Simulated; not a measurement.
Starting structure for a constructed model of the (110) surface of bcc Nb, a cell of two sites (a+b, b-a) surface alloy, Si on one Nb site of the top plane (bottom of the slab: a bare face, its two planes held).

```xyz
12
Lattice="1.9115 2.7033 0.0000 -3.8231 2.7033 0.0000 0.0000 0.0000 28.0000" Properties=species:S:1:pos:R:3 pbc="T T T"
Nb     0.9558     1.3517     8.2266
Nb    -1.9115     1.3517     8.2266
Nb     0.0000     0.0000    10.5678
Nb    -0.9558     2.7033    10.5678
Nb     0.9558     1.3517    12.9089
Nb    -1.9115     1.3517    12.9089
Nb     0.0000     0.0000    15.2501
Nb    -0.9558     2.7033    15.2501
Nb     0.9558     1.3517    17.5912
Nb    -1.9115     1.3517    17.5912
Si     0.0000     0.0000    19.7734
Nb    -0.9558     2.7033    19.7734
```

Level of theory: PBE (plane waves to 420 eV, PAW).

Model: 12-atom slab, 11.5 Å thick at the start, 11x8x1 mesh, Fermi-Dirac 0.1 eV, dipole correction, 4 atoms held, the rest relaxed; held to the start's symmetry, so lower structures may exist; no spin, no spin-orbit, no U. Held atoms (counted from 1): 1, 2, 3, 4.

**Question.** Which atoms move most when this structure relaxes, how far, and what energy is gained?

**Answer.** the energy falls by 0.10 eV. It is one candidate, not shown to be the stable structure of the face. Moves over a fifth of the largest (Å, atoms counted from 1):

```csv
atom,Δx,Δy,Δz
Si11,0.00,0.00,-0.19
Nb9,0.00,0.00,-0.12
Nb10,0.00,0.00,0.07
```

Path of the relaxation:

```csv
step,E − E_final (eV),largest force component (eV/Å)
1,0.101,0.682
2,0.083,0.641
3,0.001,0.099
4,0.000,0.049
5,0.000,0.004
```
